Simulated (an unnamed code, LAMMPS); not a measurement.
# Ge sphere of 29 atoms, radius 0.50 nm, coherent in Si, 6x6x6 cubic cells at the host's lattice parameter

Cell 32.82 × 32.82 × 32.82 Å, Si1699Ge29, 1728 atoms. Prepared with Tersoff's 1989 multicomponent potential (SiCGe.tersoff) (LAMMPS): minimisation. 

That structure was relaxed on with PBE, support functions at accuracy medium on the grid of 370 eV run with the unnamed code. Basis: localised support functions (accuracy medium) on a full density matrix. k-points: zone centre alone; occupations: Fermi-Dirac, 0.010 eV; spin polarisation not allowed. Scalar-relativistic, no spin-orbit coupling.

Q: What does DFT change in the classical structure?

A: Very little: over 3 steps, atoms move by 0.004 Å root mean square, 0.02 Å at most.
| quantity | classical minimum | after DFT steps |
|---|---|---|
| 4-fold atoms (%) | 100.0 | 100.0 |
| spread of bond angles (°) | 0.3 | 0.4 |
